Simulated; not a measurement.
Start from InP in the zinc blende structure (space group F-43m, No. 216; a = 5.907 Å).

The other end (x = 1) is AlP in the zinc blende structure (space group F-43m, No. 216): 20.56 Å³/atom, gap 1.93 eV.

Computed with r2SCAN (PAW; 500 eV plane waves; without spin-orbit coupling).

Al replaces a fraction x of In; each row is one arrangement (x, atoms in the cell, starting space group or random), fully relaxed.

One change was made to it. Results:

| quantity | base | after |
|---|---|---|
| mixing energy | – | +29 meV/atom |
| volume per atom | 25.76 Å³ | 23.03 Å³ |
| mean first-shell distances | – | In–P 2.521 Å (end compound 2.558 Å), Al–P 2.411 Å (end compound 2.372 Å) |
| gap character (in this cell's own zone, which can be folded) | direct at Γ | indirect, Γ → F |

**Question.** Which change produced these results?
A. x(Al) = 0.5, 4 atoms, R3m
B. x(Al) = 0.25, 8 atoms, Cm
C. x(Al) = 0.75, 8 atoms, P-4m2

**Answer.** A, x(Al) = 0.5, 4 atoms, R3m. For comparison, the mixing energy in the other runs: x(Al) = 0.25, 8 atoms, Cm gives +12 meV/atom; x(Al) = 0.75, 8 atoms, P-4m2 gives +13 meV/atom.

Each cell is one ordered arrangement of few atoms, which overstates ordering effects compared with a random alloy. No phonon test of stability was made. Labels are those of the standard path for the cell's own space group.
